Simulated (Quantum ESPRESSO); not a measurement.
**Habitual settings against a tight run: TiB₂ (P1, 3 atoms in the cell)**

Self-consistent single point.

```xyz
3
Lattice="3.0259 0.0000 0.0000 -1.5130 2.6205 0.0000 0.0000 0.0000 3.2288" Properties=species:S:1:pos:R:3 pbc="T T T"
Ti     0.0051    -0.0060    -0.0016
B     -0.0051     1.7289     1.6069
B      1.5130     0.8977     1.6234
```

Computed with PBEsol, GBRV 1.5 ultrasoft (PBESOL) pseudopotentials (plane waves; Quantum ESPRESSO).

Base settings: ecutwfc = 50 Ry; ecutrho = 400 Ry; occupations = smearing; smearing = fd; degauss = 0.0073499 Ry; potentials = {Ti: ti_pbesol_v1.4.uspp.F.UPF, B: b_pbesol_v1.4.uspp.F.UPF}; K_POINTS = automatic 10 10 8 0 0 0; conv_thr = 1e-10 Ry; mixing_beta = 0.7.

Tight run (finer mesh or higher cutoff; not a proven limit): ecutwfc: 50 Ry → 70 Ry; ecutrho: 400 Ry → 560 Ry; conv_thr: 1e-10 Ry → 7.3e-11 Ry; K_POINTS: automatic 10 10 8 0 0 0 → automatic 14 14 11 0 0 0. It gave Fermi level (on the code's own zero) 15.12 eV; pressure -4.28 GPa; largest force (vector length) 0.715 eV/Å.

Quick runs, as changes from the base:
- A: the base itself
- B: ecutwfc: 50 Ry → 35 Ry; ecutrho: 400 Ry → 280 Ry; K_POINTS: automatic 10 10 8 0 0 0 → automatic 8 8 8 0 0 0
- C: ecutwfc: 50 Ry → 30 Ry; ecutrho: 400 Ry → 240 Ry; smearing: fd → gauss; degauss: 0.0073499 Ry → 0.036749 Ry; conv_thr: 1e-10 Ry → 7.3e-05 Ry; pseudopotentials: {Ti: ti_pbesol_v1.4.uspp.F.UPF, B: b_pbesol_v1.4.uspp.F.UPF} → {Ti: ti_lda_v1.4.uspp.F.UPF, B: b_lda_v1.4.uspp.F.UPF}; K_POINTS: automatic 10 10 8 0 0 0 → automatic 6 6 6 0 0 0 [LDA (PZ)]
- D: ecutwfc: 50 Ry → 25 Ry; ecutrho: 400 Ry → 200 Ry; smearing: fd → cold; degauss: 0.0073499 Ry → 0.036749 Ry; K_POINTS: automatic 10 10 8 0 0 0 → automatic 8 8 8 0 0 0
- E: K_POINTS: automatic 10 10 8 0 0 0 → automatic 4 4 4 0 0 0
- F: ecutwfc: 50 Ry → 30 Ry; ecutrho: 400 Ry → 240 Ry; pseudopotentials: {Ti: ti_pbesol_v1.4.uspp.F.UPF, B: b_pbesol_v1.4.uspp.F.UPF} → {Ti: ti_lda_v1.4.uspp.F.UPF, B: b_lda_v1.4.uspp.F.UPF}; K_POINTS: automatic 10 10 8 0 0 0 → automatic 3 3 3 1 1 1 [LDA (PZ)]…

Energies are extrapolated to zero smearing width, which holds to low order in the width alone (under cold and Methfessel-Paxton smearing the free energy itself is taken).

Dashes: energy of C, F, another energy zero; pressure of C, not trusted under this conv_thr with d or f elements.

† marks runs with another functional, U, potentials or spin treatment: their distance from the tight run is not a convergence error alone.

The count of work is k-points × plane waves × bands × iterations; it is no time. 

The starting cell comes from a database of computed structures (which also holds hypothetical and non-ambient phases and stackings), without a prior relaxation at this level. Its atoms were displaced at random from the sites of space group no. 191. Spin polarisation is off. In the base run, with a pressure of about -4 GPa the cell is away from its equilibrium volume at this level.

| run | energy less tight (meV/atom) | pressure less tight (GPa) | largest miss in a force vector (eV/Å) | count of work / tight |
|---|---|---|---|---|
| A | 4.9 | 0.12 | 0.009 | 0.23 |
| B | 4.9 | -0.19 | 0.002 | 0.086 |
| C† | – | – | 0.054 | 0.017 |
| D | 97.0 | -10.18 | 0.022 | 0.048 |
| E | 11.3 | 0.18 | 0.044 | 0.020 |
| F† | – | -7.22 | 0.118 | 0.011 |

Among the runs at the tight run's level, the energy misses run from 4.9 to 97.0 meV/atom.
